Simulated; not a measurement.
The starting structures come from a database of crystals and need not be the phases stable at ambient conditions.

# Evanescent states of RbI (Fm-3m, rock salt, 2 atoms a cell, 50.3 Å³ an atom) along the normal of (001)

All values below come from r2SCAN (plane waves, PAW).

The gap is the functional's own, uncorrected, and κ follows it; spin-orbit coupling is left out. Mid-gap means the computed energy nearest the middle.

Energies count from the valence-band top; κ is the least over a 6×6 mesh across the current.

```csv
E (eV),κ (1/Å),where
0.10,0.114,Γ
0.32,0.185,Γ
0.53,0.225,Γ
0.73,0.252,Γ
0.94,0.271,Γ
1.16,?,Γ
1.36,?,Γ
1.57,?,Γ
1.78,?,Γ
2.00,?,Γ
2.21,?,Γ
2.42,?,Γ
2.62,?,Γ
2.83,?,Γ
3.04,?,Γ
3.25,?,Γ
3.46,0.253,Γ
3.67,0.233,Γ
3.88,0.207,Γ
4.09,0.171,Γ
4.30,0.117,Γ
```

### Question
What belongs in the gaps?

### Answer

- 1.16, κ (1/Å): 0.285
- 1.36, κ (1/Å): 0.295
- 1.57, κ (1/Å): 0.301
- 1.78, κ (1/Å): 0.305
- 2.00, κ (1/Å): 0.307
- 2.21, κ (1/Å): 0.306
- 2.42, κ (1/Å): 0.303
- 2.62, κ (1/Å): 0.298
- 2.83, κ (1/Å): 0.291
- 3.04, κ (1/Å): 0.281
- 3.25, κ (1/Å): 0.269
